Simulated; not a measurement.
Evanescent states of SiO2 (P3_121, 9 atoms a cell, 12.6 Å³ an atom) along the normal of (110)

The numbers are results of r2SCAN (plane waves, PAW), not measurements.

No gap correction and no spin-orbit coupling.

Energies count from the valence-band top; κ is the least over a 6×4 mesh across the current.

```csv
E (eV),κ (1/Å),where
0.15,0.282,off Γ
0.45,0.382,off Γ
0.75,0.443,off Γ
1.05,0.489,off Γ
1.35,0.507,Γ
1.65,?,Γ
1.95,?,Γ
2.25,?,Γ
2.55,?,Γ
2.85,?,Γ
3.15,?,Γ
3.45,?,Γ
3.75,?,Γ
4.05,?,Γ
4.35,?,Γ
4.65,?,Γ
4.95,?,Γ
5.25,0.381,Γ
5.55,0.344,Γ
5.85,0.297,Γ
6.15,0.235,Γ
6.45,0.139,Γ
```

Some entries are withheld; supply them.


- 1.65, κ (1/Å): 0.514
- 1.95, κ (1/Å): 0.519
- 2.25, κ (1/Å): 0.521
- 2.55, κ (1/Å): 0.521
- 2.85, κ (1/Å): 0.517
- 3.15, κ (1/Å): 0.511
- 3.45, κ (1/Å): 0.503
- 3.75, κ (1/Å): 0.491
- 4.05, κ (1/Å): 0.477
- 4.35, κ (1/Å): 0.459
- 4.65, κ (1/Å): 0.438
- 4.95, κ (1/Å): 0.412
